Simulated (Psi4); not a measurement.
Psi4 1.11, TPSS/def2-svp: Ca(SH)(k2OAc)(NH3)2 (CC1[O][Ca](<-[NH3])(<-[NH3])([SH])<-[O]=1), 18 atoms. The geometry is a generated start, not checked to be a minimum at this level.

```
Quantity                             Result
--------------------------  ---------------
task                                 energy
method                                 tpss
basis                              def2-svp
memory                                 3 GB
maxiter                                 100
keys of the molecule block      symmetry c1
scf_type                       df (default)
e_convergence               1e-06 (default)
d_convergence               1e-06 (default)
dft_radial_points              75 (default)
dft_spherical_points          302 (default)
basis functions                         176
grid points                          384452
```

```xyz
18

Ca    -0.3026     0.5326    -0.4265
S     -1.7883     2.4177    -1.2996
H     -0.9384     2.8084    -2.2388
C     -0.8404    -1.5173     2.8778
C     -0.5310    -0.8041     1.5717
O      0.2355     0.1809     1.5937
O     -1.0610    -1.2134     0.5180
H     -1.2984    -2.4809     2.6759
H      0.0725    -1.6374     3.4542
H     -1.5309    -0.9001     3.4494
N      1.9464     1.7756    -0.5563
H      2.3119     1.4501     0.3350
H      1.6541     2.7401    -0.4245
H      2.6995     1.7637    -1.2388
N     -0.0829    -1.0673    -2.4175
H     -0.4930    -1.8120    -1.8573
H      0.7240    -1.4434    -2.9072
H     -0.7771    -0.7932    -3.1089
```

With the defaults (diis = true, scf_initial_accelerator = adiis, damping_percentage = 0, diis_max_vecs = 10, guess = auto, which took SAD) it converges in 10 SCF iterations. One run each on 2 threads, with these changes:
- diis_max_vecs = 20
- diis = false, scf_initial_accelerator = none, damping_percentage = 60
- damping_percentage = 20
- damping_percentage = 60
- guess = huckel
- guess = sapgau
- diis_max_vecs = 6
- guess = gwh
- scf_initial_accelerator = none

Which runs fail or end elsewhere than the default run?

No convergence: diis = false, scf_initial_accelerator = none, damping_percentage = 60 (the run ends without SCF convergence in 100 iterations). The rest reach the solution of the defaults.

| setting | SCF iterations | end |
|---|---|---|
| the defaults | 10 | same solution |
| diis_max_vecs = 20 | 10 | same solution |
| diis_max_vecs = 6 | 10 | same solution |
| scf_initial_accelerator = none | 10 | same solution |
| guess = sapgau | 13 | same solution |
| guess = huckel | 14 | same solution |
| guess = gwh | 18 | same solution |
| damping_percentage = 20 | 23 | same solution |
| damping_percentage = 60 | 62 | same solution |
| diis = false, scf_initial_accelerator = none, damping_percentage = 60 | 100 | no convergence |
